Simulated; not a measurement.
System: InSBr (model structure, from the BiTeI type, P3m1, No. 156). Method: PBE+SOC (PAW).

Numerical settings: plane-wave cutoff 520 eV, 12×12×6 k mesh (along the axes of the cell as run), Fermi–Dirac smearing 0.01 eV, PAW data made under PBE.

Cell (relaxed with PBE-D3(BJ)):

Space group P3m1 (No. 156); a = 3.8488 Å, b = 3.8488 Å, c = 6.0935 Å, α = 90.00°, β = 90.00°, γ = 120.00°

```
atom  site  symmetry       x       y       z
----  ----  --------  ------  ------  ------
In      1a       3m.  0.0000  0.0000  0.9052
S       1c       3m.  0.6667  0.3333  0.7057
Br      1b       3m.  0.3333  0.6667  0.2084
```

Q: What does this level give for the band gap and smallest direct gap on the k points sampled?

A: 
- band gap: 2.04 eV (indirect)
- smallest direct gap on the k points sampled: 2.09 eV

Note: the cell keeps the symmetry of its start, so it can be a saddle point; cell and atoms aren't relaxed at this level (pressure 1.8 GPa); this level has no dispersion term, but the spacing of the layers is held as PBE-D3(BJ) gave it.

The computed numbers hold no vibrational or temperature effects.

A model structure was made by putting elements into a prototype or built by hand; it is no filed structure, need not be a known phase, and can be a saddle point held by its symmetry.
